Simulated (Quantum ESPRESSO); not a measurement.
**Worked example: self-consistent single point of HfMg₁₄Nb (Amm2, 16 atoms in the cell) in Quantum ESPRESSO**

Level of theory: LDA (PZ), GBRV 1.5 ultrasoft (LDA) pseudopotentials (plane waves; Quantum ESPRESSO).

Input as run:

```fortran
&control
 calculation = 'scf'
 prefix = 'pwscf'
 outdir = './tmp/'
 pseudo_dir = './'
 tprnfor = .true.
 tstress = .true.
/
&system
 ibrav = 0
 nat = 16
 ntyp = 3
 ecutwfc = 40
 ecutrho = 320
 occupations = 'smearing'
 smearing = 'gaussian'
 degauss = 0.0073499
/
&electrons
 conv_thr = 1.0d-9
/
ATOMIC_SPECIES
Mg    24.3050  mg_lda_v1.4.uspp.F.UPF
Hf   178.4900  hf_lda_v1.uspp.F.UPF
Nb    92.9064  nb_lda_v1.uspp.F.UPF
ATOMIC_POSITIONS crystal
Mg    0.00000000    0.16761000    0.16761000
Mg    0.00000000    0.66714000    0.66714000
Mg    0.50000000    0.16776000    0.67060000
Mg    0.50000000    0.67060000    0.16776000
Mg    0.00000000    0.16796000    0.66690000
Mg    0.00000000    0.66690000    0.16796000
Mg    0.25414000    0.33037000    0.83739000
Mg    0.74586000    0.83739000    0.33037000
Mg    0.74586000    0.33037000    0.83739000
Mg    0.25414000    0.83739000    0.33037000
Mg    0.25636000    0.32832000    0.32832000
Mg    0.74364000    0.32832000    0.32832000
Mg    0.25094000    0.83095000    0.83095000
Mg    0.74906000    0.83095000    0.83095000
Hf    0.50000000    0.66887000    0.66887000
Nb    0.50000000    0.16906000    0.16906000
K_POINTS automatic
2 4 4  0 0 0
CELL_PARAMETERS angstrom
   9.96974700     0.00000000     0.00000000
   0.00000000     3.01853600     5.51659900
   0.00000000    -3.01853600     5.51659900
```

The program printed (abridged):

```
     Message from routine setup:
     using ibrav=0 with symmetry is DISCOURAGED, use correct ibrav instead
     G-vector sticks info
     --------------------
     sticks:   dense  smooth     PW     G-vecs:    dense   smooth      PW
     Sum        5705    2837    817               216633    76481   11791

     bravais-lattice index     =            0
     lattice parameter (alat)  =      18.8401  a.u.
     unit-cell volume          =    2240.6732 (a.u.)^3
     number of atoms/cell      =           16
     number of atomic types    =            3
     number of electrons       =       165.00
     number of Kohn-Sham states=          100
     kinetic-energy cutoff     =      40.0000  Ry
     charge density cutoff     =     320.0000  Ry
     scf convergence threshold =      1.0E-09
     mixing beta               =       0.7000
     number of iterations used =            8  plain     mixing
     Exchange-correlation= SLA  PZ   NOGX NOGC
                           (   1   1   0   0   0   0   0)

     crystal axes: (cart. coord. in units of alat)
               a(1) = (   1.000000   0.000000   0.000000 )
               a(2) = (   0.000000   0.302770   0.553334 )
               a(3) = (   0.000000  -0.302770   0.553334 )

     reciprocal axes: (cart. coord. in units 2 pi/alat)
               b(1) = (  1.000000  0.000000 -0.000000 )
               b(2) = ( -0.000000  1.651421  0.903614 )
               b(3) = (  0.000000 -1.651421  0.903614 )

     ./mg_lda_v1.4.uspp.F.UPF
     Pseudo is Ultrasoft, Zval = 10.0
     Using radial grid of  821 points,  7 beta functions with:
     Q(r) pseudized with  8 coefficients,  rinner =    1.200   1.200   1.200
                                                       1.200   1.200

     ./hf_lda_v1.uspp.F.UPF
     Pseudo is Ultrasoft + core correction, Zval = 12.0
     Using radial grid of  921 points,  8 beta functions with:
   [... lines left out ...]
        k(    3) = (   0.0000000   0.8257105  -0.4518068), wk =   0.1250000
        k(    4) = (   0.0000000   0.0000000   0.4518068), wk =   0.1250000
        k(    5) = (   0.0000000   1.2385657  -0.2259034), wk =   0.2500000
        k(    6) = (   0.0000000   0.8257105   0.0000000), wk =   0.1250000
        k(    7) = (   0.0000000   0.0000000  -0.9036135), wk =   0.0625000
        k(    8) = (  -0.5000000   0.0000000   0.0000000), wk =   0.0625000
        k(    9) = (  -0.5000000  -0.4128552   0.2259034), wk =   0.2500000
        k(   10) = (  -0.5000000   0.8257105  -0.4518068), wk =   0.1250000
        k(   11) = (  -0.5000000   0.0000000   0.4518068), wk =   0.1250000
        k(   12) = (  -0.5000000   1.2385657  -0.2259034), wk =   0.2500000
        k(   13) = (  -0.5000000   0.8257105   0.0000000), wk =   0.1250000
        k(   14) = (  -0.5000000   0.0000000  -0.9036135), wk =   0.0625000

     Dense  grid:   216633 G-vectors     FFT dimensions: ( 108,  72,  72)

     Smooth grid:    76481 G-vectors     FFT dimensions: (  75,  48,  48)

     Initial potential from superposition of free atoms

     starting charge     158.7950, renormalised to     165.0000

     negative rho (up, down):  1.112E-01 0.000E+00
     Self-consistent Calculation

     iteration #  1     ecut=    40.00 Ry     beta= 0.70
     Davidson diagonalization with overlap
     ethr =  1.00E-02,  avg # of iterations =  6.3

     negative rho (up, down):  1.022E-01 0.000E+00

     total energy              =   -2011.85617148 Ry
     estimated scf accuracy    <      22.69198238 Ry

     iteration #  2     ecut=    40.00 Ry     beta= 0.70
     Davidson diagonalization with overlap
     ethr =  1.00E-02,  avg # of iterations =  7.8

     negative rho (up, down):  9.222E-02 0.000E+00

     total energy              =   -2001.17953424 Ry
     estimated scf accuracy    <     303.96180582 Ry

     iteration #  3     ecut=    40.00 Ry     beta= 0.70
     Davidson diagonalization with overlap
     ethr =  1.00E-02,  avg # of iterations =  6.9

     negative rho (up, down):  9.716E-02 0.000E+00

     total energy              =   -2025.40295711 Ry
     estimated scf accuracy    <      10.96998386 Ry

   [... 12 blocks of this kind left out ...]

     iteration # 16     ecut=    40.00 Ry     beta= 0.70
     Davidson diagonalization with overlap
     ethr =  2.40E-12,  avg # of iterations =  2.0

     negative rho (up, down):  1.111E-01 0.000E+00

     total energy              =   -2027.42701305 Ry
     estimated scf accuracy    <          1.3E-09 Ry

     iteration # 17     ecut=    40.00 Ry     beta= 0.70
     Davidson diagonalization with overlap
     ethr =  8.04E-13,  avg # of iterations =  2.0

     negative rho (up, down):  1.111E-01 0.000E+00
     End of self-consistent calculation

          k = 0.0000 0.0000 0.0000 (  9575 PWs)   bands (ev):

   -68.0944 -68.0921 -68.0482 -68.0092 -68.0018 -68.0018 -67.9602 -67.9601
   -67.7479 -67.7479 -67.7455 -67.7455 -67.4655 -67.4631 -54.8647 -47.4428
   -35.5607 -35.5332 -35.5288 -35.5267 -35.5253 -35.5217 -35.4933 -35.4860
   -35.4836 -35.4548 -35.4542 -35.4536 -35.4459 -35.4450 -35.4445 -35.4384
   -35.4290 -35.4285 -35.4064 -35.4059 -35.4045 -35.4045 -35.3803 -35.3801
   -35.2040 -35.2039 -35.1990 -35.1989 -35.1966 -35.1965 -35.1757 -35.1756
   -35.1751 -35.1751 -35.1681 -35.1681 -34.9343 -34.9314 -34.9268 -34.8948
   -34.8743 -34.8704 -23.7460 -23.6545 -23.5958 -23.5745 -23.5193 -23.1430
    -0.0925   1.4714   1.4855   4.2835   4.3969   4.8675   4.8846   5.0406
     5.1591   5.2794   5.3758   5.3930   5.6355   5.6942   5.9474   6.0882
     6.1331   6.2359   6.3561   6.4545   6.5488   6.9471   7.1633   7.6957
     7.9280   8.1033   8.2578   8.6674   8.9396   9.9823  10.0486  10.2433
    10.2525  10.2706  10.9904  10.9906

          k = 0.0000-0.4129 0.2259 (  9565 PWs)   bands (ev):

   -68.0941 -68.0924 -68.0481 -68.0093 -68.0018 -68.0017 -67.9602 -67.9602
   -67.7476 -67.7476 -67.7459 -67.7459 -67.4651 -67.4634 -54.8647 -47.4428
   -35.5558 -35.5326 -35.5315 -35.5277 -35.5247 -35.5221 -35.4933 -35.4846
   -35.4836 -35.4536 -35.4520 -35.4516 -35.4464 -35.4448 -35.4443 -35.4413
   -35.4289 -35.4284 -35.4072 -35.4072 -35.4063 -35.4058 -35.3802 -35.3801
   -35.1996 -35.1995 -35.1988 -35.1987 -35.1971 -35.1970 -35.1784 -35.1784
   -35.1746 -35.1746 -35.1704 -35.1704 -34.9339 -34.9318 -34.9221 -34.8994
   -34.8737 -34.8710 -23.6617 -23.6464 -23.5878 -23.5826 -23.5280 -23.2341
     0.2554   1.7814   1.8453   2.8953   3.8366   3.9521   4.1172   4.4769
     4.9460   5.1140   5.1563   5.4094   5.6846   5.9781   6.1794   6.4377
     6.5863   6.6525   6.8090   6.8507   7.4368   7.5687   7.9856   8.0904
     8.3858   8.5147   8.7241   8.9944   9.3948   9.5580   9.6138  10.2692
    10.3624  10.6275  10.6393  10.7826

   [... 12 blocks of this kind left out ...]

     the Fermi energy is     6.9896 ev

   [... lines left out ...]
!    total energy              =   -2027.42701305 Ry
   [... lines left out ...]
     atom    5 type  1   force =     0.00000000    0.00041357    0.00143394
     atom    6 type  1   force =     0.00000000   -0.00041357    0.00143394
     atom    7 type  1   force =     0.00118552    0.00042635   -0.00082406
     atom    8 type  1   force =    -0.00118552   -0.00042635   -0.00082406
     atom    9 type  1   force =    -0.00118552    0.00042635   -0.00082406
     atom   10 type  1   force =     0.00118552   -0.00042635   -0.00082406
     atom   11 type  1   force =     0.00163690    0.00000000   -0.00260083
     atom   12 type  1   force =    -0.00163690    0.00000000   -0.00260083
     atom   13 type  1   force =     0.00003293    0.00000000   -0.00294237
     atom   14 type  1   force =    -0.00003293    0.00000000   -0.00294237
     atom   15 type  2   force =     0.00000000    0.00000000    0.00387068
     atom   16 type  3   force =     0.00000000    0.00000000   -0.00009438

     Total force =     0.009442     Total SCF correction =     0.000034

     negative rho (up, down):  1.111E-01 0.000E+00
          total   stress  (Ry/bohr**3)                   (kbar)     P=       -2.58
  -0.00001202   0.00000000   0.00000000           -1.77        0.00        0.00
   0.00000000  -0.00002716   0.00000000            0.00       -3.99        0.00
   0.00000000   0.00000000  -0.00001347            0.00        0.00       -1.98

   JOB DONE.
```

The run converged in 17 iterations.

The starting cell comes from a database of computed structures (which also holds hypothetical and non-ambient phases and stackings), without a prior relaxation at this level. Its lattice was rescaled by a random factor within 2.5 % of one. Spin polarisation is off.

Cost on one core of a shared machine: roughly 20 min.
